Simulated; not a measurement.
For Si (model structure, started from the Ge type, P4₃2₁2, No. 96, 12 atoms in the cell), PBE-D3(BJ) (PAW) gives:

```
Property                              Result
------------------------------  ------------
equilibrium lattice constant a       5.620 Å
lattice parameter c                  6.683 Å
cohesive energy                 4.74 eV/atom
```

Question: What does r²SCAN (PAW) give for the same quantities?

Answer: 
- lattice constant a: 5.670 Å (grows by 0.9 %)
- lattice parameter c: 6.851 Å (grows by 2.5 %)
- cohesive energy: 4.46 eV/atom (falls by 0.28 eV/atom)

Changes are worked out from the printed values.

Unless a cell is named, each level is at its own relaxed cell (PBE-D3(BJ) 17.59, r²SCAN 18.35 Å³/atom).

The program's density-functional and Hartree–Fock values are scalar-relativistic unless marked +SOC, with PAW data made under PBE.

A model structure was made by putting elements into a prototype or built by hand; it is no filed structure, need not be a known phase, and can be a saddle point held by its symmetry.
